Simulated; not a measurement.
zinc blende ZnSe, (001) cell, strained to GaAs (held in plane at the lattice of GaAs): strain +0.26 and +0.26 % in plane, -0.30 % along the normal after relaxing.

```yaml
crystal:
  lattice:
    - [4.06417, 0.00000, 0.00000]
    - [0.00000, 4.06417, 0.00000]
    - [0.00000, 0.00000, 5.71581]
  atoms:
    - { symbol: Zn, position: [0.00000, 0.00000, 0.00000] }
    - { symbol: Se, position: [0.50000, 0.00000, 0.25000] }
    - { symbol: Zn, position: [0.50000, 0.50000, 0.50000] }
    - { symbol: Se, position: [0.00000, 0.50000, 0.75000] }
```

Methods: PBE (plane waves to 420 eV, PAW); r2SCAN (plane waves to 500 eV, PAW); PBE with spin-orbit coupling (plane waves to 420 eV, PAW); HSE06 (plane waves to 420 eV, PAW). Geometries and values that name no level are of the first. Values not marked SOC have no spin–orbit coupling; PBE gaps are too small against experiment. Its k-point mesh 8×8×6, Fermi–Dirac width 0.01 eV. HSE06 ran on meshes of its own (5×5×4); its edges and gaps are taken over the mesh and over extra points off it, mostly where PBE has its edges.

All levels ran on one geometry.

| level | mesh | gap (eV) | valence edge over the mean potential (eV) | conduction edge (eV) |
|---|---|---|---|---|
| PBE | 8×8×6 | 1.13 | 1.36 | 2.50 |
| r2SCAN | 8×8×6 | 1.70 | 1.05 | 2.75 |
| HSE06 | 5×5×4 | [?] | [?] | [?] |
| PBE+SOC | 8×8×6 | 1.01 | 1.48 | 2.50 |

Question: Fill in the missing entries.

Answer: 
- HSE06, gap (eV): 2.23
- HSE06, valence edge over the mean potential (eV): 0.73
- HSE06, conduction edge (eV): 2.96
